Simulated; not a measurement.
By PBEsol, the system below comes out a metal.

Consider the following.

```
CELL_PARAMETERS angstrom
      3.15921     0.00000     0.00000
      0.00000     3.15921     0.00000
      1.57961    -1.57961     2.23390
ATOMIC_POSITIONS crystal
  Ta 0.00000 0.00000 0.00000
  C  0.50000 0.50000 0.00000
```

Space group of this cell: Fm-3m, rock salt. The cell is taken as given; by PBEsol its mean pressure is -6.2 GPa.

The current runs along the normal of the first two printed vectors, the (001) plane. All runs by the program, plane waves and PAW, without spin-orbit coupling; the base is PBEsol. G/A is the ballistic conductance per area of the perfect crystal. Its channels are counted on a 30×30 k-mesh across the current, but on 28×28 in the two runs with lengths scaled by 1.02, so the differences between rows include mesh noise, which may be as large as the smaller changes.

| run | mean pressure (GPa) | G/A, both spins (10¹⁵ S/m²) |
|---|---|---|
| base | -6.2 | 0.95 |
| all lengths scaled by 0.98 | 15.7 | 0.99 |
| all lengths scaled by 1.02 | -22.9 | 0.88 |
| lengths across the current scaled by 0.98, ions clamped | 8.1 | [?] |
| lengths across the current scaled by 1.02, ions clamped | -17.6 | [?] |
| lengths along the current scaled by 0.97, ions clamped | 4.8 | [?] |
| lengths along the current scaled by 1.03, ions clamped | -14.5 | 0.92 |

Task: Fill in the missing entries.

Result: 
- lengths across the current scaled by 0.98, ions clamped, G/A, both spins (10¹⁵ S/m²): 0.96
- lengths across the current scaled by 1.02, ions clamped, G/A, both spins (10¹⁵ S/m²): 0.89
- lengths along the current scaled by 0.97, ions clamped, G/A, both spins (10¹⁵ S/m²): 0.97
